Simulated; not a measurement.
## Cl on the 1x1 (111) surface of fcc Cu, one in a 2x1 cell, started at the site 'hollow Cu-Cu-Cu over Cu at depth 4.1 Å'

All values below come from PBE (plane waves to 420 eV, PAW).

Slab: 9 atoms, 6.2 Å thick at the start under the adsorbate (thin: gaps and levels are the slab's own); k 6x12x1, smearing 0.1 eV, dipole-corrected; 4 atoms held, the rest relaxed; symmetry of the start imposed; no spin, no spin-orbit, no U, no dispersion correction. At the end it is bonded to 3 Cu. In PBE it is, or lies within 0.03 eV of, the lowest of the starts that converged.

```yaml
adsorption energy against ½ Cl2(g): -0.74 eV
work_function_of_the_top_face: 5.33 eV
change_of_the_work_function: 0.56 eV
change_of_the_step_from_the_bottom_to_the_top_vacuum_level_against_the_clean_slab: 0.50 eV
energy_released_by_relaxation: 0.068 eV
height of the binding atom over the mean of the host atoms within 0.3 Å of the top one: 2.063 Å
nearest_host_atoms_of_the_binding_atom: Cu at 2.37 Å, Cu at 2.66 Å, Cu at 2.66 Å
largest_move_of_a_host_atom: 0.04 Å
cost: roughly 2.9 core-minutes
```

A negative adsorption energy means that the adsorbate is more stable on the surface than in its reference. In this 2x1 cell the Cl atoms form rows in which neighbours sit only one Cu–Cu spacing apart. They repel each other strongly, so the value is for this crowded layer and not for a lone Cl atom, which binds more strongly.
